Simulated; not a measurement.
Given:

```xyz
3
Lattice="4.2611 -0.0670 0.0247 -2.1886 3.6660 -0.0224 0.0400 -0.0188 6.7465" Properties=species:S:1:pos:R:3 pbc="T T T"
Ge     0.0000     0.0000     0.0000
I     -0.0709     2.4374     1.7333
I      2.1835     1.1428     5.0155
```

No spin polarisation.

Level of theory: PBE-D3(BJ), spin-orbit coupling left out. k-mesh 9×9×5 (Γ-centred); smearing 0.05 eV (Fermi–Dirac).

Problem. Predict the pressure and space group.

Solution. The pressure (mean of the normal stresses, compression positive) comes out as 0.12 GPa. The space group comes out as P-1 (No. 2).

The cells carry an imposed strain or load. Stability against distortions was not tested. The cell was made from GeI₂ in the CdI2 type structure (space group P-3m1, No. 164; a model cell) by this change: strain tensor (xx, yy, zz, yz, xz, xy) = (+1.11, −0.47, −1.43, −0.28, +0.59, −1.59) %.
